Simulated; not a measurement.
Related cells compared by their Te–Te–Te angle.

Cell A: a sheet of composition Te2, 2 atoms, hexagonal cell of 5.13 Å (22.8 Å²), symmetry P6/mmm, 0.0 Å thick under 16 Å of vacuum, in-plane vectors relaxed; planes from bottom to top: Te2, all atoms in one plane; a model cell; partly filled levels (a metallic host or states in the gap) with PBE; spin state with PBE: run without spin, k-point mesh 12×12×1.
```yaml
crystal:
  lattice:
    - [5.12638, 0.00000, 0.00000]
    - [-2.56319, 4.43957, 0.00000]
    - [0.00000, 0.00000, 16.00000]
  atoms:
    - { symbol: Te, position: [0.33333, 0.66667, 0.50000] }
    - { symbol: Te, position: [0.66667, 0.33333, 0.50000] }
```

Cell B: a sheet of composition Te2, 2 atoms, hexagonal cell of 4.97 Å (21.4 Å²), symmetry P-3m1, 0.7 Å thick under 17 Å of vacuum, in-plane vectors relaxed; planes from bottom to top: Te × 2; a model cell; partly filled levels (a metallic host or states in the gap) with PBE; spin state with PBE: run without spin, k-point mesh 12×12×1.
```
CELL_PARAMETERS angstrom
      4.96727     0.00000     0.00000
     -2.48363     4.30178     0.00000
      0.00000     0.00000    17.40000
ATOMIC_POSITIONS crystal
  Te 0.33333 0.66667 0.52142
  Te 0.66667 0.33333 0.47858
```

Computed with an electronic-structure code (plane waves, PAW), its PAW set soft_1. Each column's cells are at rest at that level, within their symmetry. In cell A symmetry holds the sheet flat and fixes the angle, so the relaxation could not change it; the buckled sheet, cell B, lies lower in energy with both functionals. No structure search was made; lower ones may exist. The meshes named are those of the closing points. Atoms count as bonded under 1.18 times the sum of their covalent radii (1.35 for H and a metal); two metal atoms count in their first shell alone, and not where both have two or more other neighbours. Mean, with the range where angles differ.

Values (°):

| system | PBE | r2SCAN (own geometry) |
|---|---|---|
| A | 120.0 | 120.0 |
| B | 113.9 | 114.0 |

With PBE the value of A exceeds that of B by 6.1°. With r2SCAN (own geometry) the value of A exceeds that of B by 6°.

The program is a code for electronic structure.
